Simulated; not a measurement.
```xyz
28
Lattice="4.3996 0.0000 0.0000 0.0000 6.2011 0.0000 0.0000 0.0000 32.3910" Properties=species:S:1:pos:R:3 pbc="T T T"
Mg     0.0000    -0.1776    -0.1597
Te     2.1998     1.4959    -0.0186
Mg     2.1998     2.9786     2.3580
Te     0.0000     4.6527     2.3058
Mg     0.0000    -0.1356     4.7287
Te     2.1998     1.5373     4.7504
Mg     2.1998     2.9744     7.1491
Te     0.0000     4.6474     7.1491
Mg     0.0000    -0.1356     9.5696
Te     2.1998     1.5373     9.5478
Mg     2.1998     2.9786    11.9403
Te     0.0000     4.6527    11.9925
Mg     0.0000    -0.1776    14.4580
Te     2.1998     1.4959    14.3169
Hg     2.1998     3.1292    16.6292
Se     0.0000     4.7059    16.6755
Hg     0.0000     0.0941    18.8768
Se     2.1998     1.6481    18.8965
Hg     2.1998     3.1930    21.1216
Se     0.0000     4.7563    21.1105
Hg     0.0000     0.0823    23.3446
Se     2.1998     1.6517    23.3446
Hg     2.1998     3.1930    25.5677
Se     0.0000     4.7563    25.5788
Hg     0.0000     0.0941    27.8125
Se     2.1998     1.6481    27.7928
Hg     2.1998     3.1292    30.0601
Se     0.0000     4.7059    30.0138
```

Method: PBE (plane waves to 420 eV, PAW). No spin–orbit coupling; with elements this heavy it can move edges by tenths of an eV. Its k-point mesh 7×5×1, Fermi–Dirac width 0.01 eV.

Q: This cell holds two materials in layers. Name them, and give its gap.

A: A (110) superlattice of 7 layers of MgTe and 7 of HgSe (both in the zinc blende type), in-plane lattice that of GaSb; the cell holds Mg7Te7Hg7Se7 (MgTe held in this type, which need not be the stable form); the substrate's cell, relaxed on its own mesh, departs from cubic by 0.3 %.
strain of bulk MgTe held on this lattice, in plane and along the normal: -4.42 and -4.75 %, then +4.63 %
strain of bulk HgSe held on this lattice, in plane and along the normal: -0.61 and -0.95 %, then +0.80 %
PBE gap of the superlattice over the mesh and listed points off it: under 0.05 eV
